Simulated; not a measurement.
Free (111) slabs of silicon with H on every dangling bond of both faces, in the program (plane waves, PAW), at the bulk's in-plane lattice; atoms relaxed with PBE, other levels single points on them (HSE06 on coarser meshes). Band gaps and levels are read on the runs' k-meshes; no spin-orbit coupling. A dash marks a level that was not run or shows no clear gap.

```tsv
atomic planes	thickness (Å)	PBE gap (eV)	valence edge under vacuum (eV)	conduction edge under vacuum (eV)	HSE06 gap (eV)
2	0.7	2.19	5.13	2.94	2.96
4	3.9	1.44	4.93	3.49	2.12
6	7.0	1.15	4.84	3.69	?
8	10.2	1.00	4.79	3.78	?
10	13.4	0.92	4.75	3.83	1.52
12	16.5	0.86	4.73	3.87	1.46
16	22.8	0.79	4.71	3.92	1.37
20	29.1	0.74	4.69	3.95	–
24	35.5	0.71	4.68	3.97	–
32	48.1	0.68	4.67	3.99	–
```

Question: Fill in the missing entries.

Answer: 
- 6, HSE06 gap (eV): 1.79
- 8, HSE06 gap (eV): 1.62

The program is a code for electronic structure.
